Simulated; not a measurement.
Base system: TlBiS$_{2}$ (space group R-3m, No. 166; a = 4.085 Å, c = 21.704 Å (hexagonal axes)).

Levels (PAW): PBEsol (420 eV, no spin-orbit coupling); HSE06 (420 eV, without spin-orbit coupling).

The geometry is relaxed with PBEsol.

| Property | Result |
|---|---|
| PBEsol lowest conduction level above the VBM at special points | Γ 0.16 eV; F 0.29 eV; T 1.19 eV |

With HSE06 at the same geometry, the lowest conduction level above the VBM at special points changes from Γ 0.16 eV; F 0.29 eV; T 1.19 eV to Γ 0.65 eV; F 0.81 eV; T 1.67 eV.

Single points use the geometry relaxed with PBEsol. The levels and masses belong to the bands next to the band gap. Whether these cells are dynamically stable was not tested.
